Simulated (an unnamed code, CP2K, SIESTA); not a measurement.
## Code comparison for CaCo2Ge2 (P1, 5 atoms in the cell)

Self-consistent single point, at a second geometry (atoms moved at random). First geometry:

```xyz
5
Lattice="-2.0046 2.0046 5.2281 2.0046 -2.0046 5.2281 2.0046 2.0046 -5.2281" Properties=species:S:1:pos:R:3 pbc="T T T"
Ca     0.0000     0.0000     0.0000
Co     2.0046     0.0000     2.6140
Co     0.0000     2.0046     2.6140
Ge     0.0000     0.0000     3.8384
Ge     0.0000     0.0000     6.6177
```

Second geometry:
```
CELL_PARAMETERS angstrom
     -2.00458     2.00458     5.22806
      2.00458    -2.00458     5.22806
      2.00458     2.00458    -5.22806
ATOMIC_POSITIONS crystal
  Ca 0.99873 0.00916 0.01104
  Co 0.24465 0.75158 0.50331
  Co 0.75084 0.24524 0.49882
  Ge 0.37739 0.37916 0.00672
  Ge 0.62838 0.61486 0.98011
```

Shared settings, as the unnamed code writes them: kpoints.mp_grid.grid = 7 7 7; scf.occupations.method = fermi_dirac; scf.occupations.width = 0.0037 Ry. Potentials and cutoffs stand in the table.

```
code                                                                                                                       model  ΔF from the first geometry (meV/atom)  pressure (GPa)  largest force (eV/Å)       cutoff
------  ------------------------------------------------------------------------------------------------------------------------  -------------------------------------  --------------  --------------------  -----------
unnamed                                                                                      LDA (PW92), PAW files made with PBE                                   24.4          -11.81                 1.415      30.9 Ry
CP2K                                        LDA (Pade form), GPW, DZVP-MOLOPT-SR-GTH basis, GTH-PADE potentials (GTH_POTENTIALS)                                   25.3          -11.26                 1.451  grid 600 Ry
SIESTA  LDA PW92, numerical atomic orbitals DZP, PseudoDojo LDA standard norm-conserving potentials (rewritten from UPF to PSML)                                   34.8           -6.38                 1.945  grid 400 Ry
```

Size of the force on each atom (eV/Å): Sizes of forces hide their directions.

```csv
code,Ca1,Co2,Co3,Ge4,Ge5
unnamed code,0.227,0.473,0.403,1.415,0.849
CP2K,0.240,0.463,0.399,1.451,0.880
SIESTA,0.413,0.557,0.499,1.945,1.259
```

On the unnamed code's run: spin polarisation is off.

The spread over the programs that give each value: ΔF from the first geometry within 10.4 meV/atom; pressure within 5.43 GPa; largest force within 0.530 eV/Å.

CP2K and SIESTA use small atom-centred bases, whose incompleteness enters pressures, forces and empty levels differently from a plane-wave cutoff. The unnamed code's pressure is given at a fixed set of plane waves, as the other plane-wave codes print theirs; with its correction for the finite basis it is -11.76 GPa.

The starting cell comes from a database of computed structures (which also holds hypothetical and non-ambient phases and stackings), without a prior relaxation at this level. Its lattice was rescaled by a random factor within 2.5 % of one. For this run, on top of that: atoms moved at random.

Keys are those of the unnamed code.
